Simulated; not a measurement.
Consider Ni$_{2}$Si (space group P6_3/mmc, No. 194; a = 3.8686 Å, c = 4.9167 Å; non-magnetic).

All numbers come from Kohn–Sham DFT with the PBEsol functional, run with PAW and 420 eV plane waves, without spin-orbit coupling.

One change was made to it. Results:

| quantity | base | after |
|---|---|---|
| c/a ratio | 1.271 | 1.268 |
| shortest interatomic distance | 4.221 bohr | 4.195 bohr |

Task: Which change produced these results?
(A) pressure 5 GPa
(B) pressure 0.3 GPa
(C) pressure 1.5 GPa

Result: A, pressure 5 GPa. For comparison, the shortest interatomic distance in the other runs: pressure 0.3 GPa gives 4.219 bohr; pressure 1.5 GPa gives 4.213 bohr.

Load acts through the strain it causes; cell and atoms are relaxed under it. No phonon test of stability was made. Competing high-pressure phases were not computed. Starting moments died away, wholly or in part, for the base; another magnetic solution may exist. The final runs are not spin-polarised.
